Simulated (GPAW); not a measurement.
Troubleshooting GPAW: a failed run on Cr2O3 (R-3c, 10 atoms in the cell). The aim is a self-consistent single point with DFT PBE, plane waves, GPAW PAW datasets PBE (gpaw-data 1.0.1).

Cell that was meant: a = 5.4049 Å, b = 5.4049 Å, c = 5.4049 Å, α = 55.75°, β = 55.75°, γ = 55.75°.

Part of the input:

```python

calc = GPAW(spinpol=True,
            mode={'name': 'pw', 'ecut': 950},
            xc='PBE-sol',
            kpts=(5, 5, 5),
            occupations={'name': 'methfessel-paxton', 'width': 0.1, 'order': 1},
            nbands=-18,
```

Output (repeated stretches shortened):

```
Input parameters:
  convergence: {forces: 0.001}
  kpts: [5 5 5]
  maxiter: 150
  mode: {ecut: 950,
         name: pw}
  nbands: -18
  occupations: {name: methfessel-paxton,
                order: 1,
                width: 0.1}
  spinpol: True
  symmetry: {symmorphic: False,
             tolerance: 0.0005}
  xc: PBE-sol

Traceback (most recent call last):
   [... frames left out ...]
ValueError: not enough values to unpack (expected 2, got 1)

During handling of the above exception, another exception occurred:

Traceback (most recent call last):
   [... frames left out ...]
NameError: Unknown functional: PBE-sol.
```

**Question.** From the messages shown, name the fault and mend the input.

**Answer.** The fault is the value of `xc`: the program knows the key, but no functional named PBE-sol. To fix it, give the intended functional, PBE, by the program's own name. The program stopped before any SCF iteration.

The sound input it was made from differs as follows (other fixes are possible):
```diff
-            xc='PBE-sol',
+            xc='PBE',
```

With that input, the run converged in 30 iterations: free energy E − TS (from the program's reference atoms) -88.0474 eV; Fermi level (on the code's own zero) 7.46 eV; largest force (vector length) 0.044 eV/Å; size of the cell's spin moment 12.00 μB; site moments (μB, in the program's spheres or projections) Cr 2.79, Cr 2.79, Cr 2.79, Cr 2.79, O -0.01, O -0.01, O -0.01, O -0.01, O -0.01, O -0.01 (DFT PBE, plane waves, GPAW PAW datasets PBE (gpaw-data 1.0.1)).

On the sound input: the starting cell comes from a database of computed structures (which also holds hypothetical and non-ambient phases and stackings), without a prior relaxation at this level. Its lattice was rescaled by a random factor within 2.5 % of one. The magnetic order is ferromagnetic, as set by the starting moments. Real Cr2O3 is antiferromagnetic at low temperature; that order was not run here, so the energy and moments are not those of the magnetic ground state.
